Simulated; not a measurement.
The reference is CsPbBr3 in the cubic perovskite structure (space group Pm-3m, No. 221; a = 6.003 Å). Axes: x, y, z lie along the cube axes.

Structures relaxed with PBE (plane waves to 420 eV, PAW, scalar-relativistic without spin-orbit coupling).

Base:

Simulated powder pattern, Cu Kα1, λ = 1.54056 Å (kinematic, ideal powder, no thermal factors, no anomalous dispersion; the 10 strongest lines at most, above 2 %, up to 2θ = 90°):

```
2θ (°)  I/Imax (%)    hkl
------  ----------  -----
14.75           37  (100)
20.91           87  (110)
29.74          100  (200)
33.35           22  (210)
36.64           43  (211)
42.56           75  (220)
52.78           27  (222)
57.39           24  (321)
70.04           34  (420)
77.90           26  (422)
```

Perturbation: biaxial strain −2.00 %, plane normal [111], relaxed out of plane (Cartesian); in-plane vectors clamped, the third vector and the atoms free.

Q: Predict the new powder pattern.

A: 
Simulated powder pattern, Cu Kα1, λ = 1.54056 Å (kinematic, ideal powder, no thermal factors, no anomalous dispersion; the 10 strongest lines at most, above 2 %, up to 2θ = 90°):

```
2θ (°)  I/Imax (%)       hkl
------  ----------  --------
14.82           37     (100)
20.70           45     (110)
21.34           42  (1 0 -1)
29.90          100     (200)
37.03           21  (2 1 -1)
42.12           39     (220)
43.47           36  (2 0 -2)
53.66           19  (2 2 -2)
69.49           18     (420)
71.44           16  (4 0 -2)
```

The indices refer to the base's conventional cell; one index is shown for lines that coincide. The space group is now R-3m (No. 166).

Whether these cells are dynamically stable was not tested. Many cubic perovskites are stable only at high temperature; tilts and polar distortions were not tested. This is not the structure that CsPbBr3 has at room temperature and ambient pressure.

The program is an electronic-structure code.
